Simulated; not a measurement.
BeF2 (P3₁21, No. 152) was calculated with Hartree–Fock (plane waves, PAW).

Numerical settings: plane-wave cutoff 460 eV, 6×6×6 k mesh, Fermi–Dirac smearing 0.01 eV, scalar-relativistic PAW data made under PBE.

Computed at the level's own relaxed cell.

Problem. Give the computed band gap, smallest direct gap on the k points sampled, lattice parameter a and lattice parameter c.

Solution. 
* **band gap**: 20.27 eV (on the SCF k mesh) (indirect)
* **smallest direct gap on the k points sampled**: 20.45 eV
* **lattice parameter a**: 4.809 Å
* **lattice parameter c**: 5.264 Å

Computing time: very roughly 80 core-minutes.
